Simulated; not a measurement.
Start from InP in the zinc blende structure (space group F-43m, No. 216; a = 5.8788 Å). Axes: x, y, z lie along the cube axes.

Level of theory: PBEsol (plane waves to 420 eV, PAW, no spin-orbit coupling), earlier PAW set.

Perturbation: uniaxial strain ε_zz = +0.46 %, all other strain components held at zero, atoms relaxed at fixed cell.

Task: Predict the stress tensor and what it implies for the stiffness.

Result: Stress of the strained cell less that of the base (GPa, compression positive):
```
  -0.24    0.00    0.00
   0.00   -0.24    0.00
   0.00    0.00   -0.43
```

Then −Δσ_ii/ε with ε = 0.0046 gives relaxed-ion elastic constants: C33 ≈ 94 GPa.

No phonon test of stability was made.

The program is an electronic-structure code.
